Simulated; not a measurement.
Band gap of cubic perovskite BaZrO3: levels of theory against measurement

Reference value: 5.3 eV (measured, temperature not stated, no zero-point or thermal correction, first of three measured values (5.3, 4.86, 4.8); as tabulated in Lindman et al. (2015), arXiv:1503.06612).

| level (code) | value (eV) | cell (Å³/atom) |
|---|---|---|
| LDA+SOC | 3.10 | 14.72 |
| BLYP | 3.33 | 14.72 |
| revPBE | 3.17 | 15.37 |
| PBE-D4 | 3.21 | 14.89 |
| PBEsol-D3(BJ) | 3.21 | 14.36 |
| r²SCAN-D4 | (withheld) | 14.80 |
| dielectric-dependent PBE hybrid | (withheld) | 14.72 |
| PBE0+SOC | (withheld) | 14.72 |
| Hartree–Fock | 13.24 | 14.72 |

Task: What belongs in the gaps?

Result: 
- r²SCAN-D4, value (eV): 3.75
- dielectric-dependent PBE hybrid, value (eV): 5.06
- PBE0+SOC, value (eV): 5.44

Differences against the reference: LDA+SOC -2.20 eV, BLYP -1.97 eV, revPBE -2.13 eV, PBE-D4 -2.09 eV, PBEsol-D3(BJ) -2.09 eV, r²SCAN-D4 -1.55 eV, dielectric-dependent PBE hybrid -0.24 eV, PBE0+SOC +0.14 eV, Hartree–Fock +7.94 eV.

Once the reference is moved by up to 0.44 eV (a margin picked here for doubts on the reference and the settings, and for temperature and zero-point motion) and values within 0.03 eV count as equal, the nearest can be PBE0+SOC (+0.14 eV) or dielectric-dependent PBE hybrid (-0.24 eV). Among them Hartree–Fock (+7.94 eV) misses by most. Within 1 eV: dielectric-dependent PBE hybrid, PBE0+SOC.

Density-functional gaps are differences of (generalised) Kohn–Sham levels of a static lattice; semilocal ones lie below quasiparticle gaps as a rule. Measured gaps hold zero-point and thermal shifts unless a correction is named. Levels without +SOC have no spin–orbit coupling; where heavier elements are present it shifts gaps, mostly down, and can invert bands.  The dielectric-dependent PBE hybrid took an exact-exchange fraction of 0.206 (1/ε∞ as computed). Values are at the measured cell; revPBE at the level's own equilibrium cell; PBE-D4 at the level's own equilibrium cell; PBEsol-D3(BJ) at the level's own equilibrium cell; r²SCAN-D4 at the level's own relaxed cell. Cutoffs and k meshes differ between the levels. The program's density-functional and Hartree–Fock values are scalar-relativistic unless marked +SOC, with PAW data made under PBE.

Differences are worked out from the printed values.
